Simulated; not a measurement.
rock-salt TiC (1 1 0) on tetragonal HfO2 (1 0 0) (film strained to the substrate, started from cuts of the bulks and a machine-learned relaxation)

A periodic stack without vacuum, rock-salt TiC (1 1 0) on tetragonal HfO2 (1 0 0) (film strained to the substrate, started from cuts of the bulks and a machine-learned relaxation): substrate slab Hf16O32, film C18Ti18, surface cells [[0, -1], [2, 0]] and [[1, -1], [1, 2]], film strained by -3.9 and -0.8 %, outermost planes HfO/HfO and CTi/CTi as cut, which need not be the usual terminations and can put a slab off its formula.

The start was prepared with a machine-learned potential, and the result is one local minimum, with the in-plane cell held and forces under 0.04 eV/Å; the HfO2 slab has distorted strongly from its tetragonal bulk form, while the TiC film stays close to rock salt.

All values below come from PBE (plane waves to 420 eV, PAW). Spin–orbit coupling is left out; the runs are not spin-polarised; PBE gaps are too small against experiment. Its k-point mesh 5×4×1, Fermi–Dirac width 0.05 eV.

| Item | Result |
|---|---|
| interface area | 38.0 Å² |
| period | 25.06 Å |
| gaps between the outermost planes at the two interfaces | 1.46 and 1.81 Å |
| Hf–Ti contacts across the interfaces within 1.22 times the sum of covalent radii | 17, mean 3.57 Å |
| O–Ti contacts across the interfaces within 1.22 times the sum of covalent radii | 6, mean 2.12 Å |
| C–Hf contacts across the interfaces within 1.22 times the sum of covalent radii | 4, mean 2.49 Å |

```yaml
crystal:
  lattice:
    - [5.26319, -0.00043, -0.11630]
    - [-0.00057, 7.20848, -0.09325]
    - [-1.00736, 0.56625, 25.08534]
  atoms:
    - { symbol: Hf, position: [0.55624, 0.21968, 0.05313] }
    - { symbol: Hf, position: [0.50272, 0.67662, 0.03993] }
    - { symbol: Hf, position: [0.04623, 0.90103, 0.10253] }
    - { symbol: Hf, position: [0.05692, 0.42751, 0.11373] }
    - { symbol: O, position: [0.84396, 0.81353, 0.02919] }
    - { symbol: O, position: [0.74336, 0.46547, 0.06037] }
    - { symbol: O, position: [0.37211, 0.95288, 0.05725] }
    - { symbol: O, position: [0.24830, 0.41944, 0.03159] }
    - { symbol: O, position: [0.89572, 0.15639, 0.09312] }
    - { symbol: O, position: [0.84116, 0.68980, 0.13621] }
    - { symbol: O, position: [0.39379, 0.26354, 0.12152] }
    - { symbol: O, position: [0.30880, 0.65646, 0.11451] }
    - { symbol: Hf, position: [0.48473, 0.20723, 0.20128] }
    - { symbol: Hf, position: [0.53264, 0.73604, 0.18629] }
    - { symbol: Hf, position: [0.01887, 0.96147, 0.24977] }
    - { symbol: Hf, position: [0.95581, 0.47406, 0.26275] }
    - { symbol: O, position: [0.72586, 0.98871, 0.18647] }
    - { symbol: O, position: [0.62398, 0.46512, 0.20740] }
    - { symbol: O, position: [0.23274, 0.95536, 0.17817] }
    - { symbol: O, position: [0.10711, 0.36196, 0.19378] }
    - { symbol: O, position: [0.80788, 0.19410, 0.27088] }
    - { symbol: O, position: [0.76022, 0.74422, 0.26182] }
    - { symbol: O, position: [0.33204, 0.12701, 0.27011] }
    - { symbol: O, position: [0.25329, 0.69393, 0.24970] }
    - { symbol: Hf, position: [0.53695, 0.22110, 0.33913] }
    - { symbol: Hf, position: [0.46825, 0.70669, 0.32427] }
    - { symbol: Hf, position: [0.00277, 0.95693, 0.40103] }
    - { symbol: Hf, position: [0.08112, 0.44570, 0.41232] }
    - { symbol: O, position: [0.64517, 0.93885, 0.35545] }
    - { symbol: O, position: [0.70528, 0.47840, 0.32750] }
    - { symbol: O, position: [0.13933, 0.88843, 0.33245] }
    - { symbol: O, position: [0.21067, 0.42726, 0.32842] }
    - { symbol: O, position: [0.87001, 0.21664, 0.38932] }
    - { symbol: O, position: [0.88627, 0.69187, 0.42052] }
    - { symbol: O, position: [0.35122, 0.20307, 0.41483] }
    - { symbol: O, position: [0.38393, 0.63134, 0.40007] }
    - { symbol: Hf, position: [0.51629, 0.20609, 0.49292] }
    - { symbol: Hf, position: [0.58890, 0.67547, 0.47081] }
    - { symbol: Hf, position: [0.08325, 0.90047, 0.53490] }
    - { symbol: Hf, position: [0.03243, 0.44131, 0.55943] }
    - { symbol: O, position: [0.78152, 0.98843, 0.48166] }
    - { symbol: O, position: [0.78877, 0.40108, 0.47694] }
    - { symbol: O, position: [0.29982, 0.88724, 0.47440] }
    - { symbol: O, position: [0.29742, 0.47304, 0.48883] }
    - { symbol: O, position: [0.69145, 0.29945, 0.57713] }
    - { symbol: O, position: [0.83121, 0.68668, 0.53673] }
    - { symbol: O, position: [0.18997, 0.17288, 0.53611] }
    - { symbol: O, position: [0.29302, 0.66737, 0.58072] }
    - { symbol: C, position: [0.18204, 0.31205, 0.63921] }
    - { symbol: C, position: [0.85804, 0.64128, 0.64350] }
    - { symbol: C, position: [0.51065, 0.97800, 0.64199] }
    - { symbol: C, position: [0.69858, 0.30955, 0.70016] }
    - { symbol: C, position: [0.37260, 0.63810, 0.70224] }
    - { symbol: C, position: [0.03213, 0.97663, 0.70212] }
    - { symbol: C, position: [0.55339, 0.97225, 0.76508] }
    - { symbol: C, position: [0.21968, 0.30791, 0.76458] }
    - { symbol: C, position: [0.88641, 0.63765, 0.76483] }
    - { symbol: C, position: [0.06951, 0.97078, 0.82560] }
    - { symbol: C, position: [0.73611, 0.30679, 0.82706] }
    - { symbol: C, position: [0.40696, 0.63509, 0.82755] }
    - { symbol: C, position: [0.92933, 0.63112, 0.89363] }
    - { symbol: C, position: [0.59219, 0.96630, 0.88706] }
    - { symbol: C, position: [0.25310, 0.30587, 0.89032] }
    - { symbol: C, position: [0.44792, 0.64416, 0.95345] }
    - { symbol: C, position: [0.11053, 0.97319, 0.94400] }
    - { symbol: C, position: [0.74285, 0.28005, 0.95688] }
    - { symbol: Ti, position: [0.36069, 0.14359, 0.70106] }
    - { symbol: Ti, position: [0.03388, 0.47349, 0.70321] }
    - { symbol: Ti, position: [0.70817, 0.80846, 0.70243] }
    - { symbol: Ti, position: [0.52362, 0.48173, 0.63880] }
    - { symbol: Ti, position: [0.19912, 0.80045, 0.64792] }
    - { symbol: Ti, position: [0.83357, 0.14848, 0.64255] }
    - { symbol: Ti, position: [0.73886, 0.80271, 0.82568] }
    - { symbol: Ti, position: [0.40459, 0.13767, 0.82417] }
    - { symbol: Ti, position: [0.07090, 0.47057, 0.82734] }
    - { symbol: Ti, position: [0.88403, 0.13960, 0.76459] }
    - { symbol: Ti, position: [0.55430, 0.47227, 0.76550] }
    - { symbol: Ti, position: [0.22153, 0.80572, 0.76608] }
    - { symbol: Ti, position: [0.12725, 0.46051, 0.95313] }
    - { symbol: Ti, position: [0.79551, 0.81388, 0.94843] }
    - { symbol: Ti, position: [0.42966, 0.12274, 0.93999] }
    - { symbol: Ti, position: [0.25732, 0.79827, 0.88816] }
    - { symbol: Ti, position: [0.92113, 0.13507, 0.88722] }
    - { symbol: Ti, position: [0.59558, 0.46881, 0.89163] }
```
